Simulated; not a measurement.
The structure below was relaxed with r2SCAN, no SOC, earlier PAW set.

Space group Pmm2 (No. 25); a = 3.9953 Å, b = 4.1755 Å, c = 11.2484 Å, α = 90.00°, β = 90.00°, γ = 90.00°

```
atom  site  symmetry       x       y       z
----  ----  --------  ------  ------  ------
K       1a       mm2  0.0000  0.0000  0.0429
K       1a       mm2  0.0000  0.0000  0.3938
Nb      1d       mm2  0.5000  0.5000  0.8595
Nb      1d       mm2  0.5000  0.5000  0.2242
Se      1c       mm2  0.5000  0.0000  0.7363
O       1c       mm2  0.5000  0.0000  0.2105
O       1d       mm2  0.5000  0.5000  0.0222
Se      1d       mm2  0.5000  0.5000  0.4407
O       1b       mm2  0.0000  0.5000  0.8607
O       1b       mm2  0.0000  0.5000  0.2091
```

### Question
Write out a cell with all atoms.

### Answer
```xyz
10
Lattice="3.9953 0.0000 0.0000 0.0000 4.1755 0.0000 0.0000 0.0000 11.2484" Properties=species:S:1:pos:R:3 pbc="T T T"
K      0.0000     0.0000     0.4826
K      0.0000     0.0000     4.4295
Nb     1.9976     2.0878     9.6684
Nb     1.9976     2.0878     2.5223
Se     1.9976     0.0000     8.2821
O      1.9976     0.0000     2.3683
O      1.9976     2.0878     0.2498
Se     1.9976     2.0878     4.9575
O      0.0000     2.0878     9.6816
O      0.0000     2.0878     2.3516
```
This is the conventional cell.

These are small ordered cells, not random alloys; other orderings at the same x differ. Stability against distortions was not tested. The cell was made from KNbO3 by this change: x(Se) = 0.333, 10 atoms, Pmm2. Many cubic perovskites are stable only at high temperature; tilts and polar distortions were not tested. Under x(Se) = 0.333, 10 atoms, Pmm2 the cell changed shape so far that it is another structure.
